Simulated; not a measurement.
Given:

End structure of W on a Au site (surface) in a 3x3 cell of the 1x1 (111) surface of fcc Au (the real clean face reconstructs):

```yaml
crystal:
  lattice:
    - [8.81878, 0.00000, 0.00000]
    - [-4.40939, 7.63729, 0.00000]
    - [0.00000, 0.00000, 26.50000]
  atoms:
    - { symbol: Au, position: [0.11111, 0.22222, 0.36414] }
    - { symbol: Au, position: [0.11111, 0.55556, 0.36414] }
    - { symbol: Au, position: [0.11111, 0.88889, 0.36414] }
    - { symbol: Au, position: [0.44444, 0.22222, 0.36414] }
    - { symbol: Au, position: [0.44444, 0.55556, 0.36414] }
    - { symbol: Au, position: [0.44444, 0.88889, 0.36414] }
    - { symbol: Au, position: [0.77778, 0.22222, 0.36414] }
    - { symbol: Au, position: [0.77778, 0.55556, 0.36414] }
    - { symbol: Au, position: [0.77778, 0.88889, 0.36414] }
    - { symbol: Au, position: [0.22300, 0.11034, 0.45494] }
    - { symbol: Au, position: [0.22300, 0.44599, 0.45494] }
    - { symbol: Au, position: [0.22066, 0.77700, 0.45639] }
    - { symbol: Au, position: [0.55634, 0.11267, 0.45639] }
    - { symbol: Au, position: [0.55595, 0.44464, 0.45676] }
    - { symbol: Au, position: [0.55634, 0.77700, 0.45639] }
    - { symbol: Au, position: [0.88734, 0.11034, 0.45494] }
    - { symbol: Au, position: [0.88869, 0.44464, 0.45676] }
    - { symbol: Au, position: [0.88869, 0.77738, 0.45676] }
    - { symbol: Au, position: [0.99999, 0.99998, 0.54478] }
    - { symbol: Au, position: [0.99999, 0.33334, 0.54478] }
    - { symbol: Au, position: [0.00152, 0.66743, 0.54825] }
    - { symbol: Au, position: [0.33449, 0.99885, 0.54626] }
    - { symbol: Au, position: [0.33335, 0.33334, 0.54478] }
    - { symbol: Au, position: [0.33449, 0.66897, 0.54626] }
    - { symbol: Au, position: [0.66436, 0.99885, 0.54626] }
    - { symbol: Au, position: [0.66591, 0.33182, 0.54825] }
    - { symbol: Au, position: [0.66591, 0.66743, 0.54825] }
    - { symbol: W, position: [0.11111, 0.22222, 0.62636] }
    - { symbol: Au, position: [0.11141, 0.54258, 0.64030] }
    - { symbol: Au, position: [0.11141, 0.90216, 0.64030] }
    - { symbol: Au, position: [0.43118, 0.22193, 0.64030] }
    - { symbol: Au, position: [0.43118, 0.54258, 0.64030] }
    - { symbol: Au, position: [0.44444, 0.88889, 0.63773] }
    - { symbol: Au, position: [0.79075, 0.22193, 0.64030] }
    - { symbol: Au, position: [0.77778, 0.55556, 0.63799] }
    - { symbol: Au, position: [0.79075, 0.90216, 0.64030] }
```

Model: 36-atom slab, 7.2 Å thick at the start (thin: gaps and levels are the slab's own), 4x4x1 mesh, Fermi-Dirac 0.1 eV, dipole correction, 9 atoms held, the rest relaxed; start symmetry kept, larger cells not searched; no spin, no spin-orbit, no U.

**Question.** What change of the step from the bottom to the top vacuum level, against the clean slab does PBE give?

**Answer.** 0.012 eV

**Question.** Give the change of the work function at the level PBE.

**Answer.** 0.080 eV at the top face, against the clean slab. Most of this is a shift of the thin slab's Fermi level against both vacuum levels, not a surface dipole made by W: the vacuum step changes by only 0.012 eV.

**Question.** What work function of the top face does PBE give?

**Answer.** 5.20 eV

**Question.** Give the formation energy of the substitution, from the clean slab and with fcc Au and bcc W as reservoirs, at the level PBE.

**Answer.** 2.76 eV
